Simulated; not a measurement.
The reference is SrTe in the rock salt structure (space group Fm-3m, No. 225; a = 6.6067 Å). Axes: x, y, z lie along the cube axes.

Method: PBEsol (PAW, no spin-orbit coupling).

One thing is altered: the cell is compressed by 2.50 % along z with no lateral relaxation; the atoms relax in the strained cell.

Question: Predict the stress tensor and what it implies for the stiffness.

Answer: Stress of the strained cell less that of the base (GPa, compression positive):
```
   0.27    0.00    0.00
   0.00    0.27    0.00
   0.00    0.00    2.54
```

Then −Δσ_ii/ε with ε = -0.0250 gives secant stiffness values (nonlinear terms included at this strain): C33 ≈ 102 GPa, C13 ≈ 11 GPa and C23 ≈ 11 GPa.

As a check, the harmonic strain energy −½ V₀ Δσ:ε is 7.1 meV/atom; the computed energy rise is 6.8 meV/atom.

No phonon test of stability was made.
